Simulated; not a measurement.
Take NaNbO$_{3}$ in the cubic perovskite structure (space group Pm-3m, No. 221; a model cell) as the base.

Space group Pm-3m (No. 221); a = 3.9483 Å, b = 3.9483 Å, c = 3.9483 Å, α = 90.00°, β = 90.00°, γ = 90.00°

```
atom  site  symmetry       x       y       z
----  ----  --------  ------  ------  ------
Na      1a      m-3m  0.0000  0.0000  0.0000
Nb      1b      m-3m  0.5000  0.5000  0.5000
O       3c    4/mm.m  0.0000  0.5000  0.5000
```

Calculations: Kohn–Sham DFT with the r2SCAN functional, run with PAW and 500 eV plane waves, no SOC.

Before the change:

The band gap is 2.09 eV and the gap character comes out as indirect, R → Γ. The smallest direct gap is 2.88 eV and the pressure comes out as 0.0 kbar.

Perturbation: every lattice vector is shortened by 2.76 %, atoms relaxed at fixed cell.

**Question.** What does the calculation give for the band gap, gap character, smallest direct gap and pressure after the change?

**Answer.** The band gap grows by 0.21 eV (2.09 eV → 2.30 eV); the gap character is still indirect, R → Γ; the smallest direct gap goes up by 0.15 eV (2.88 eV → 3.03 eV); the pressure goes from zero to 200.6 kbar.

The cells carry an imposed strain or load. Whether these cells are dynamically stable was not tested. Many cubic perovskites are stable only at high temperature; tilts and polar distortions were not tested.
